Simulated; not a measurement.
Defect migration in CaS (Fm-3m): S vacancy, charge state +2. The step: a nearby S atom hops onto the vacant site; the atom moves 3.87 Å along (0.00, 0.48, 0.48) of the unit cell; the moving atom starts with neighbours 2 Ca at 2.81, 2 Ca at 2.86, 2 Ca at 2.91 Å and ends with 2 Ca at 2.81, 2 Ca at 2.86, 2 Ca at 2.91 Å. DFT values are from the program (plane-wave PAW, 420 eV unless said) in a cell of 64 host sites, spin-restricted, static, with no finite-size correction. The charge state is imposed; whether it is stable for some Fermi level was not computed. Forms of the defect that were not tried may lie lower. For the PBE band: the saddle point's order was not checked, and it lies on a symmetry element of the cell, where a band can be held.

| Level | Forward barrier (eV) | Cost of the band or of the saddle's single point |
|---|---|---|
| CHGNet universal potential (has no charge state), its own band | 1.34 | - |
| PBE, the Γ point alone, band relaxed | 1.71 | around 16 core-minutes (rough) |
| PBE, a 2×2×2 k-point mesh shifted by half a step, same geometries | 1.86 | very roughly 4 core-minutes |

At the Γ point alone and the same geometries, HSE06 less PBE is +0.14 eV for this barrier.

The program is a first-principles code.
